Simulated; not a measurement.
A set of related cells and their density of states at the Fermi level.

Cell A: HfBN (P-6m2), 3 atoms in the cell; this is a structure built by hand that this text hasn't matched to a measured one, k-point mesh 18×18×10 on the run's own vectors.
```
CELL_PARAMETERS angstrom
      2.64527     0.00000     0.00000
     -1.32264     2.29087     0.00000
      0.00000     0.00000     7.85282
ATOMIC_POSITIONS crystal
  Hf 0.00000 0.00000 0.00000
  B  0.33333 0.66667 0.50000
  N  0.66667 0.33333 0.50000
```

Cell B: HfBN (P6₃/mmc), 6 atoms in the cell; this is a structure built by hand that this text hasn't matched to a measured one, k-point mesh 18×18×6 on the run's own vectors.
```
CELL_PARAMETERS angstrom
      3.19513     0.00000     0.00000
     -1.59756     2.76706     0.00000
      0.00000     0.00000     6.85139
ATOMIC_POSITIONS crystal
  Hf 0.00000 0.00000 0.00000
  B  0.33333 0.66667 0.25000
  N  0.66667 0.33333 0.25000
  Hf 0.00000 0.00000 0.50000
  N  0.33333 0.66667 0.75000
  B  0.66667 0.33333 0.75000
```

Computed with an electronic-structure code (plane waves, PAW), the program's default PAW set, cutoff 420 eV, 500 eV for r2SCAN. The structures are at rest with PBE; other levels are single points on them. Neutral cells; Fermi-Dirac smearing of at most 0.05 eV in the solids, energies taken to zero width. The lattices are those relaxed with PBE, so at other levels the solids can be strained, which adds to the spread. Cells are local rest points, mostly with their start's symmetry. The runs are scalar-relativistic, without spin-orbit coupling. A dispersion term ran beside these levels; it doesn't touch the electrons. Both spins, broadened by a Gaussian of 0.2 eV on the run's mesh.

Q: What does r2SCAN give for the density of states at the Fermi level of each cell (states/eV per atom)?

A: 
```csv
system,r2SCAN
A,0.52
B,0.33
```

With r2SCAN the value of A exceeds that of B by 0.19 states/eV per atom.

Q: And at the other levels?

A: 
| system | PBE |
|---|---|
| A | 0.54 |
| B | 0.36 |

With PBE the value of A exceeds that of B by 0.18 states/eV per atom.

The program is an electronic-structure code.
